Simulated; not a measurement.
MD summary: MoTe2 near 550 K

System: MoTe2 (2H layers), cell Te48Mo24, begun in the crystal structure [in the run: it stayed crystalline; mean temperature 560 K (target 550 K); density 7.84 g/cm³].

Method: PBE + D3(BJ), large-core Te (plane waves, PAW).

| Property | Value |
|---|---|
| number of atoms | 72 |
| time step | 3.0 fs; target pressure 0 GPa |
| sampled time | 3.0 ps (NVE); in preparation the cell's angles were held |
| plane-wave cutoff | 420 eV |
| k-points | Γ only |
| Fermi-Dirac width | 0.047 eV |
| spin | not polarised; no spin-orbit coupling |

```yaml
mean_temperature: 560 ± 1 K
mean_pressure: 0.27 ± 0.01 GPa
volume_per_atom: 24.8 Å³
density: 7.84 g/cm³
first peak of g(Mo-Mo): 3.50 Å, height 8.6
first peak of g(Mo-Te): 2.72 Å, height 11.9
first minimum of g(Mo-Te): near 3.5 Å (within a stretch where g is nil)
first peak of g(Te-Te): 3.52 Å, height 5.3
coordination of Mo (bonds up to Mo-Te 3.54 Å): 6.00 (6-fold 100 %)
coordination of Te (bonds up to Mo-Te 3.54 Å): 3.00 (3-fold 100 %)
Te-Mo-Te angle: mean 103°, spread 27°, most frequent near 82°
Mo-Te-Mo angle: mean 80°, spread 4°, most frequent near 80°
state: no diffusion is seen within 3.0 ps, and the crystal keeps its order
mean vibrational (phonon) frequency: 4.7 THz
list of vibrational (phonon) peaks (above a quarter of the tallest; of peaks within two resolution widths the taller alone): 3.0, 4.4, 7.1 THz (resolution 0.7 THz)
Kohn-Sham gap at the supercell's Γ point, along the run: mean 0.61 eV, spread 0.05, from 0.49 to 0.73 eV
```

Preparation at the same level, by Langevin dynamics: warm 0.12 ps from 1100 K down to 550 K; settle 0.68 ps at 550 K, volume free; hold 0.18 ps at 550 K. A crystal that survives a few picoseconds in a small periodic cell needn't be the stable phase at this temperature. On the run's last frame a denser k-mesh moved the forces by 0.076 eV/Å rms, the static pressure by -0.31 GPa and the free energy by -16 meV/atom, which is about how far such values are converged. Warnings of the run: datasets by core, stress scf threshold loose, symmetry auto disabled.

The cell is small and the run short, so the averages carry size and sampling errors.
